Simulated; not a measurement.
A structure of (Al,Ga)N alloy cell Al3GaN4 (wurtzite start) off equilibrium:

```yaml
crystal:
  lattice:
    - [6.30219, 0.00001, -0.00003]
    - [0.00002, 10.91515, -0.00013]
    - [-0.00004, -0.00012, 10.14068]
  atoms:
    - { symbol: Ga, position: [0.00016, 0.16764, 0.99862] }
    - { symbol: Al, position: [0.00155, 0.16803, 0.49999] }
    - { symbol: Al, position: [0.49989, 0.16783, 0.99871] }
    - { symbol: Al, position: [0.49828, 0.16816, 0.50034] }
    - { symbol: Ga, position: [0.25118, 0.41661, 0.99943] }
    - { symbol: Al, position: [0.25030, 0.41665, 0.49900] }
    - { symbol: Ga, position: [0.00032, 0.66564, 0.00042] }
    - { symbol: Al, position: [0.00048, 0.66539, 0.49793] }
    - { symbol: Al, position: [0.74903, 0.41590, 0.99990] }
    - { symbol: Al, position: [0.74954, 0.41628, 0.49824] }
    - { symbol: Al, position: [0.49954, 0.66585, 0.00006] }
    - { symbol: Al, position: [0.49946, 0.66556, 0.49854] }
    - { symbol: Ga, position: [0.25121, 0.91720, 0.99977] }
    - { symbol: Al, position: [0.25030, 0.91714, 0.49935] }
    - { symbol: Ga, position: [0.74886, 0.91676, 0.99836] }
    - { symbol: Ga, position: [0.74960, 0.91608, 0.50015] }
    - { symbol: Al, position: [0.25073, 0.08388, 0.25119] }
    - { symbol: Al, position: [0.25039, 0.08359, 0.74718] }
    - { symbol: Ga, position: [0.74917, 0.08414, 0.25040] }
    - { symbol: Al, position: [0.74967, 0.08448, 0.74746] }
    - { symbol: Al, position: [0.50004, 0.33394, 0.25038] }
    - { symbol: Al, position: [0.49967, 0.33284, 0.74823] }
    - { symbol: Al, position: [0.25084, 0.58318, 0.25133] }
    - { symbol: Al, position: [0.25027, 0.58269, 0.74722] }
    - { symbol: Al, position: [0.00001, 0.33484, 0.25116] }
    - { symbol: Al, position: [0.00074, 0.33315, 0.74715] }
    - { symbol: Al, position: [0.74889, 0.58262, 0.24995] }
    - { symbol: Ga, position: [0.74968, 0.58283, 0.74821] }
    - { symbol: Al, position: [0.49920, 0.83164, 0.25044] }
    - { symbol: Al, position: [0.49875, 0.83323, 0.74804] }
    - { symbol: Al, position: [0.00104, 0.83258, 0.25126] }
    - { symbol: Al, position: [0.00151, 0.83350, 0.74664] }
    - { symbol: N, position: [0.00593, 0.16937, 0.19226] }
    - { symbol: N, position: [0.00100, 0.16660, 0.68825] }
    - { symbol: N, position: [0.49390, 0.16916, 0.18728] }
    - { symbol: N, position: [0.49912, 0.16705, 0.68803] }
    - { symbol: N, position: [0.25017, 0.41735, 0.19406] }
    - { symbol: N, position: [0.25045, 0.41624, 0.68757] }
    - { symbol: N, position: [0.00033, 0.66594, 0.19489] }
    - { symbol: N, position: [0.00540, 0.66809, 0.68576] }
    - { symbol: N, position: [0.74981, 0.41620, 0.18957] }
    - { symbol: N, position: [0.74964, 0.41215, 0.68579] }
    - { symbol: N, position: [0.49918, 0.66589, 0.18944] }
    - { symbol: N, position: [0.49476, 0.66846, 0.68589] }
    - { symbol: N, position: [0.25022, 0.91714, 0.19419] }
    - { symbol: N, position: [0.25056, 0.91764, 0.68740] }
    - { symbol: N, position: [0.74997, 0.91237, 0.19232] }
    - { symbol: N, position: [0.74961, 0.91686, 0.69349] }
    - { symbol: N, position: [0.25041, 0.08391, 0.43978] }
    - { symbol: N, position: [0.25564, 0.08571, 0.93477] }
    - { symbol: N, position: [0.74951, 0.08794, 0.44352] }
    - { symbol: N, position: [0.74417, 0.08578, 0.93546] }
    - { symbol: N, position: [0.49951, 0.33363, 0.43866] }
    - { symbol: N, position: [0.50541, 0.33178, 0.93654] }
    - { symbol: N, position: [0.25047, 0.58225, 0.43935] }
    - { symbol: N, position: [0.25556, 0.58482, 0.93498] }
    - { symbol: N, position: [0.00038, 0.33406, 0.43951] }
    - { symbol: N, position: [0.99473, 0.33649, 0.93480] }
    - { symbol: N, position: [0.74941, 0.58273, 0.43839] }
    - { symbol: N, position: [0.74446, 0.58071, 0.94222] }
    - { symbol: N, position: [0.49430, 0.83079, 0.43812] }
    - { symbol: N, position: [0.49953, 0.82854, 0.93593] }
    - { symbol: N, position: [0.00558, 0.83128, 0.43903] }
    - { symbol: N, position: [0.00059, 0.83318, 0.93367] }
```

These are PBE (plane waves to 420 eV, PAW) values and carry that method's errors. Scalar-relativistic, without spin–orbit coupling. Its k-point mesh 3×2×2, Fermi–Dirac width 0.01 eV.

### Question
What forces act on the atoms (eV/Å, in the order given), and what is the pressure?

### Answer
```csv
atom,Fx,Fy,Fz
Ga1,0.007,0.025,-0.029
Al2,0.019,0.007,-0.069
Al3,-0.030,0.019,-0.085
Al4,-0.011,0.015,-0.067
Ga5,0.012,0.011,0.015
Al6,0.009,-0.007,-0.113
Ga7,0.003,0.059,0.004
Al8,0.037,-0.007,-0.100
Al9,-0.030,-0.007,-0.005
Al10,-0.001,-0.023,-0.100
Al11,0.012,0.010,-0.001
Al12,-0.040,-0.003,-0.097
Ga13,0.003,-0.027,-0.021
Al14,0.018,-0.015,-0.100
Ga15,0.000,-0.052,-0.044
Ga16,-0.017,0.015,0.008
Al17,0.024,-0.003,-0.030
Al18,0.033,-0.011,-0.138
Ga19,-0.011,-0.014,0.001
Al20,-0.030,-0.005,-0.108
Al21,-0.025,-0.027,-0.071
Al22,0.008,-0.044,-0.140
Al23,-0.002,0.021,-0.034
Al24,0.030,0.074,-0.166
Al25,0.010,-0.010,-0.036
Al26,-0.032,-0.021,-0.151
Al27,-0.003,0.018,-0.091
Ga28,-0.012,0.003,-0.037
Al29,-0.062,0.011,-0.056
Al30,-0.042,0.009,-0.081
Al31,0.045,-0.004,-0.012
Al32,0.029,0.033,-0.106
N33,0.039,0.006,0.069
N34,-0.030,0.018,0.118
N35,-0.047,0.012,-0.033
N36,0.023,-0.009,0.065
N37,-0.015,-0.008,0.071
N38,0.012,0.029,0.172
N39,0.025,0.025,0.079
N40,0.014,0.003,0.106
N41,0.021,-0.010,0.019
N42,0.004,-0.002,0.046
N43,-0.005,0.004,0.001
N44,-0.037,0.002,0.026
N45,-0.018,-0.018,0.086
N46,0.003,-0.037,0.120
N47,0.018,-0.009,0.134
N48,0.003,-0.031,0.162
N49,-0.011,-0.019,0.069
N50,0.063,0.031,0.034
N51,0.011,0.034,0.085
N52,-0.038,0.009,0.092
N53,0.015,-0.023,0.075
N54,0.078,-0.038,0.062
N55,-0.003,0.029,0.059
N56,0.061,0.028,0.010
N57,-0.017,-0.029,0.068
N58,-0.044,0.051,0.023
N59,0.004,0.023,0.170
N60,-0.081,-0.023,0.111
N61,-0.042,0.006,-0.013
N62,-0.010,-0.080,-0.031
N63,0.047,-0.006,-0.027
N64,0.008,-0.015,0.035
```

Pressure: 0.37 GPa.
